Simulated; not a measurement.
Consider the following.

```yaml
crystal:
  lattice:
    - [3.74567, 0.00000, 0.00000]
    - [0.00000, 3.74567, 0.00000]
    - [0.00000, 0.00000, 5.18818]
  atoms:
    - { symbol: Ti, position: [0.50000, 0.50000, 0.48895] }
    - { symbol: Pb, position: [0.00000, 0.00000, 0.06178] }
    - { symbol: O, position: [0.50000, 0.50000, 0.82253] }
    - { symbol: O, position: [0.50000, 0.00000, 0.36637] }
    - { symbol: O, position: [0.00000, 0.50000, 0.36637] }
```

No spin polarisation.

All numbers come from r2SCAN (PAW, scalar-relativistic without spin-orbit coupling). k-mesh 9×9×8 (Γ-centred); smearing 0.05 eV (Fermi–Dirac).

**Question.** Predict the band gap, width of the top valence band, smallest direct gap and gap character.

**Answer.** The band gap comes out as 2.49 eV and the width of the top valence band is 1.32 eV. The smallest direct gap is 3.09 eV and the gap character is indirect, X → Z.

With Pb present, leaving out spin-orbit coupling can change the band edges. Load acts through the strain it causes; cell and atoms are relaxed under it. Beyond what the load breaks, stability against distortions was not tested. The final runs are not spin-polarised. The cell was made from PbTiO3 (space group P4mm, No. 99) by this change: uniaxial stress, 5 GPa tension along z. Under uniaxial stress, 5 GPa tension along z the cell changed shape so far that it is another structure.
